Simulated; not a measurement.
Here is the system:

```yaml
crystal:
  lattice:
    - [3.79934, 0.00000, 0.00000]
    - [0.00000, 3.79934, 0.00000]
    - [0.00000, 0.00000, 3.79934]
  atoms:
    - { symbol: W, position: [0.00000, 0.00000, 0.00000] }
    - { symbol: O, position: [0.00000, 0.00000, 0.50000] }
    - { symbol: O, position: [0.50000, 0.00000, 0.00000] }
    - { symbol: O, position: [0.00000, 0.50000, 0.00000] }
```

Calculation: PBEsol with spin-orbit coupling, rigid bands (plane waves, PAW). How the cell was made: cell and atoms relaxed with PBEsol.

### Question
Predict the hole conductivity mass (n e² τ/σ) at 300 K, by direction if it differs.

### Answer
1.98 mₑ.

### Question
Predict the electron conductivity mass (n e² τ/σ) at 300 K, by direction if it differs.

### Answer
0.26 mₑ.

### Question
And the band gap?

### Answer
0.40 eV at this level; semilocal functionals usually fall short of the measured gap.

Rigid bands, one relaxation time for all states, no polarons.

WO3 (Pm-3m) is not the form stable at room temperature and pressure; it is a metastable, high-pressure, high- or low-temperature or hypothetical form.
